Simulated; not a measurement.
A set of related cells and their band gap.

Cell A: CaF2 (fluorite, Fm-3m), 3 atoms in the cell, k-point mesh 10×10×10 on the run's own vectors.
CaF2 is taken in the cubic space group Fm-3m (No. 225), the fluorite structure, Pearson symbol cF12. Lattice parameters: a = b = c = 5.5118 Å, α = β = γ = 90.00°. Ca on 4a has 8 F at 2.387 Å (cubic). F on 8c is coordinated by 4 Ca at 2.387 Å (tetrahedral). (Neighbours: up to the widest gap in distance over summed covalent radii, below 1.35, at either atom; cation-cation and far metal-metal contacts left out.)
(The calculation used a cell of 3 atoms; values per cell refer to that cell.)

Cell B: SrF2 (fluorite, Fm-3m), 3 atoms in the cell, k-point mesh 10×10×10 on the run's own vectors.
```
SrF2
1.0
    0.00000     2.92867     2.92867
    2.92867     0.00000     2.92867
    2.92867     2.92867     0.00000
Sr F
1 2
Cartesian
  0.00000   0.00000   0.00000
  4.39300   4.39300   4.39300
  1.46433   1.46433   1.46433
```

Cell C: BaF2 (fluorite, Fm-3m), 3 atoms in the cell, k-point mesh 10×10×10 on the run's own vectors.
```
BaF2
1.0
    0.00000     3.12267     3.12267
    3.12267     0.00000     3.12267
    3.12267     3.12267     0.00000
Ba F
1 2
Direct
  0.00000   0.00000   0.00000
  0.25000   0.25000   0.25000
  0.75000   0.75000   0.75000
```

Plane-wave PAW calculations with the program, its PAW set soft_1, cutoff 420 eV, 500 eV for r2SCAN. The structures are at rest with PBE; other levels are single points on them. HSE06 runs on coarser k-point meshes, which give the PBE gaps of the finer ones within 0.03 eV. Neutral cells; Fermi-Dirac smearing of at most 0.05 eV in the solids, energies taken to zero width. The lattices are those relaxed with PBE, so at other levels the solids can be strained, which adds to the spread. Spin-orbit coupling is left out. A dispersion term ran beside these levels; it doesn't touch the electrons. Gaps are highest filled to lowest empty Kohn-Sham level on the run's k-point mesh, states of defects and surfaces included; edges off the mesh make the true gap smaller, and under 0.08 eV counts as none; a gap is called direct where the least direct separation is within 0.02 eV of it.

**Question.** What does PBE give for the band gap of each cell (eV)?

**Answer.** 
| cell | PBE |
|---|---|
| A | 7.14 (indirect) |
| B | 6.78 (indirect) |
| C | 6.73 (indirect) |

With PBE the value is lowest for C and highest for A.

**Question.** How do the other levels compare?

**Answer.** 
```tsv
system	r2SCAN	HSE06
A	7.80 (indirect)	9.20
B	7.42 (indirect)	8.82
C	7.32 (indirect)	8.67
```

With r2SCAN the value is lowest for C and highest for A. With HSE06 the value is lowest for C and highest for A.
